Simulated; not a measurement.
Consider the following.

```yaml
crystal:
  lattice:
    - [4.53095, 2.73263, 3.72694]
    - [-4.53095, 2.73263, 3.72694]
    - [0.00000, -5.46526, 3.72694]
  atoms:
    - { symbol: Mo, position: [0.58096, 0.77953, 0.45387] }
    - { symbol: Mo, position: [0.41904, 0.22047, 0.54613] }
    - { symbol: Mo, position: [0.45078, 0.58905, 0.78478] }
    - { symbol: Mo, position: [0.54922, 0.41095, 0.21522] }
    - { symbol: Mo, position: [0.77933, 0.44884, 0.58345] }
    - { symbol: Mo, position: [0.22067, 0.55116, 0.41655] }
    - { symbol: Se, position: [0.77913, 0.78648, 0.78842] }
    - { symbol: Se, position: [0.22087, 0.21352, 0.21158] }
    - { symbol: Se, position: [0.87135, 0.61476, 0.24582] }
    - { symbol: Se, position: [0.12865, 0.38524, 0.75418] }
    - { symbol: Se, position: [0.24076, 0.88233, 0.62580] }
    - { symbol: Se, position: [0.75924, 0.11767, 0.37420] }
    - { symbol: Se, position: [0.62938, 0.24463, 0.87034] }
    - { symbol: Se, position: [0.37062, 0.75537, 0.12966] }
```

No spin polarisation.

Method: PBEsol, no spin-orbit coupling. k-mesh 6×6×6 (Γ-centred); smearing 0.05 eV (Fermi–Dirac).

Q: What band gap does the calculation give?

A: Zero.

Q: Estimate the pressure (mean of the normal stresses, compression positive).

A: 3.0 GPa.

Q: What space group does the calculation give?

A: P-1 (No. 2).

The cells carry an imposed strain or load. Whether these cells are dynamically stable was not tested. All final runs are without spin polarisation. The cell was made from Mo$_{3}$Se$_{4}$ (space group R-3, No. 148) by this change: uniaxial strain ε_xx = −4.27 %. The zero or small gap of Mo3Se4 can change with the level of theory.
